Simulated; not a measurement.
## A constructed model of the (111) surface of fcc Ag, a pseudomorphic layer of Pd in the hcp hollow (a stacking fault, not the fcc continuation) (bottom of the slab: a bare face, its two planes held)

Method: PBE (plane waves to 420 eV, PAW).

Set-up: 7 atoms, 14.4 Å thick at the start with caps and adatoms; mesh 15x15x1; 0.1 eV smearing; dipole correction on; 2 atoms held, the rest relaxed; symmetry of the start imposed; no spin, no spin-orbit, no U. In PBE it is, or lies within 0.01 eV a 1x1 cell of, the lowest of the 2 structures of its composition computed so far; subsurface sites and larger cells were not tried.

The work function of the top face is 5.17 eV and the energy released by relaxation from the constructed start comes out as 0.053 eV a cell, with the Pd layer moving inward by 0.16 Å. The cost comes out as about 2.2 core-minutes (a rough figure).
